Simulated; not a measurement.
An input for Pt 9R (hch) (a stacking that need not occur in nature):

Input:
```yaml
crystal:
  lattice:
    - [2.808645916, 0.000000028, -0.00000002]
    - [-1.404322984, 2.4323587, 0.000000027]
    - [-0.000000144, 0.000000144, 20.639247792]
  atoms:
    - { symbol: Pt, position: [0.0, 0.0, 0.0] }
    - { symbol: Pt, position: [0.6666667, 1.3333333, 0.1111111] }
    - { symbol: Pt, position: [0.3333333, 0.6666667, 0.2222222] }
    - { symbol: Pt, position: [0.6666667, 1.3333333, 0.3333333] }
    - { symbol: Pt, position: [0.3333333, 0.6666667, 0.4444444] }
    - { symbol: Pt, position: [0.0, 0.0, 0.5555556] }
    - { symbol: Pt, position: [0.3333333, 0.6666667, 0.6666667] }
    - { symbol: Pt, position: [0.0, 0.0, 0.7777778] }
    - { symbol: Pt, position: [0.6666667, 1.3333333, 0.8888889] }
basis:
  ecutwfc: 420
  ecutrho_ratio: 4
  xc_grid: 2
kpoints:
  mp_grid: { grid: [27, 27, 5] }
hamiltonian:
  xc: pbe
  dispersion: none
  pseudopotentials: { kind: paw }
scf:
  n_extra_bands: 27
  occupations: { method: fermi_dirac, width: 0.1 }
output:
  forces: true
  stress: true
relax:
  f_tol: 0.01
  max_steps: 60
  cell: { stress_tol: 0.03 }
```

All values below come from PBE (plane waves to 420 eV, PAW). No spin–orbit coupling. Its k-point mesh 27×27×5, Fermi–Dirac width 0.1 eV.

Question: What does the end of the output print (band table and long remarks left out, numbers rounded to eight decimals)?

Answer: 
```
SCF converged after 8 iterations
Free energy (F): -112707.055793 eV
Harris-Foulkes:  -112707.055793 eV  (|F-HF|=1.46e-11)
Internal energy: -112706.520990 eV  (E = F + TS)
E sigma→0 (E₀):  -112706.788392 eV
Entropy (-TS):   -0.534804 eV (-59.423 meV/atom)
Fermi energy:    22.134495 eV
--- Per-component energies (eV) ---
  E_band       = -1328.325332
  E_kinetic    = 5732.626117
  E_local      = -13660.447593  (includes V_loc(G=0)·N_el)
  E_nonlocal   = 1799.007427
  E_hartree    = 5058.911406
  E_xc         = -2353.770184
  E_vxc        = -2722.539370  (∫ρ·V_xc dr)
  E_paw        = -85085.264479  (= ΣΔE_a)
  E_vpaw       = -2594.796587  (= ΣTr[D̂ρ^β])
  E_aug_tail   = 0.001863  (compensation charges beyond the density's cutoff)
  E_ewald      = -24197.585546
  E_smearing   = -0.534804  (= −TS)
  E_closure    = 0.000000  (closes the sum)
  Σ components = -112707.055793   (vs F -112707.055793, Δ=0.00e0)
--- Forces (eV/Å), atoms counted from 1 ---
  atom   1  Pt    0.00000000     0.00000000    -0.00007115
  atom   2  Pt    0.00000000     0.00000000     0.00000000
  atom   3  Pt     0.00000000    0.00000000     0.00007115
  atom   4  Pt    0.00000000     0.00000000    -0.00007115
  atom   5  Pt    0.00000000     0.00000000    0.00000000
  atom   6  Pt     0.00000000    0.00000000     0.00007115
  atom   7  Pt    0.00000000     0.00000000    -0.00007115
  atom   8  Pt     0.00000000    0.00000000     0.00000000
  atom   9  Pt     0.00000000    0.00000000     0.00007115
  max |Σ_I F_I| component: 4.93e-17 eV/Å
--- Stress (GPa, compression-positive) ---
        0.010350       0.000000      0.000000
        0.000000       0.010350       0.000000
       0.000000       0.000000      -0.012912
  P = ⅓ Tr σ = 0.0026 GPa (0.026 kbar)
--- Relaxed structure (5 steps of the walk, 5 accepted, 1 SCFs on fresh bases) ---
  F+E_penalty+E_count = -112707.05579342 eV   max|allowed force component| = 7.115e-5 eV/Å   (the final SCF, on the basis selected at the relaxed cell)
  cell:  # Å, volume = 141.5549 Å³
    - [2.78449420, 2.87616387e-8, 0.0]
    - [-1.39224713, 2.41144270, 0.0]
    - [1.51650594e-9, 0.0, 21.08150541]
  atoms:
    - { symbol: Pt, position: [0.0, 0.0, 0.00048267] }
    - { symbol: Pt, position: [0.66666667, 1.33333333, 0.11111111] }
    - { symbol: Pt, position: [0.33333333, 0.66666667, 0.22173955] }
    - { symbol: Pt, position: [0.66666667, 1.33333333, 0.33381600] }
    - { symbol: Pt, position: [0.33333333, 0.66666667, 0.44444444] }
    - { symbol: Pt, position: [0.0, 0.0, 0.55507289] }
    - { symbol: Pt, position: [0.33333333, 0.66666667, 0.66714934] }
    - { symbol: Pt, position: [0.0, 0.0, 0.77777778] }
    - { symbol: Pt, position: [0.66666667, 1.33333333, 0.88840622] }
```

Cost: very roughly 16 core-minutes.
